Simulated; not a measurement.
**The (001) surface of NbP in its 1x1 cell (cut with top plane P, bottom plane Nb), outermost plane spacing 0.94 Å in the ideal cut**

Computed with r2SCAN, at the PBE geometry (plane waves to 500 eV, PAW).

Slab: 8 atoms, Nb4P4, 9.5 Å thick at the start (thin: gaps and levels are the slab's own); k 11x11x1, smearing 0.1 eV, dipole-corrected; single point; on the structure that PBE left under its start's symmetry; no spin, no spin-orbit, no U.

| Item | Result |
|---|---|
| surface energy (mean of two unlike faces) | 2.38 J/m^2 |
| work function of the top face | 5.52 eV |
| cost | about 70 core-seconds (a rough figure) |
